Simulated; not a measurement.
The reference is Cu₃N (space group Pm-3m, No. 221; a = 3.721 Å).

The values are results of LDA, spin-orbit coupling left out, not measurements.

For the base:

- Gap character: absent

Modification: the cell is scaled by 1.0180 in all directions; the atoms relax in the strained cell.

Task: What happens to the energy relative to the base and gap character?

Result: The energy goes up by 16 meV/atom; the gap character changes from absent to indirect, R → M.

No phonon test of stability was made. The final runs are not spin-polarised.
